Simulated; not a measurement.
Base system: ZrS2 in the CdI2 type structure (space group P-3m1, No. 164; a = 3.578 Å, c = 5.540 Å; layered, stacked along the Cartesian z axis).

Levels (PAW): PBEsol-D3(BJ) (420 eV, no spin-orbit coupling); r2SCAN (500 eV, scalar-relativistic without spin-orbit coupling).

The geometry is relaxed with PBEsol-D3(BJ).

| Property | Value |
|---|---|
| PBEsol-D3(BJ) smallest direct gap | 1.22 eV |
| PBEsol-D3(BJ) band gap | 0.29 eV |
| PBEsol-D3(BJ) gap character | indirect, Γ → L |

With r2SCAN at the same geometry, the smallest direct gap increases by 0.35 eV to 1.57 eV; the band gap grows by 0.37 eV to 0.66 eV; the gap character stays indirect, Γ → L.

Single points use the geometry relaxed with PBEsol-D3(BJ). No phonon test of stability was made. Both functionals are semilocal and tend to underestimate band gaps, so the small gaps here shouldn't be read as the measured gap of ZrS2. The cell is also compressed by r2SCAN's measure (pressure 6.8 GPa), and the gap depends on the geometry.
